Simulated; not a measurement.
The reference is Lu in the hcp (Mg type) structure (space group P6_3/mmc, No. 194; a = 3.445 Å, c = 5.349 Å).

Calculations: PBEsol, PAW, 420 eV (no spin-orbit coupling).

For the base:

```
Quantity              Result
-------------------  -------
c/a ratio              1.552
Lattice parameter a  3.445 Å
```

Modification: every Lu is replaced by Mg, then cell and atoms are relaxed.

Tabulated Pauling electronegativity and covalent radius: Lu 1.27, 1.87 Å; Mg 1.31, 1.41 Å.

Question: Predict the new c/a ratio.

Answer: The c/a ratio grows by 0.0861 (1.552 → 1.639).

Question: Estimate the effect on the lattice parameter a.

Answer: The lattice parameter a falls by 0.2786 Å, from 3.445 Å to 3.167 Å.

No phonon test of stability was made.
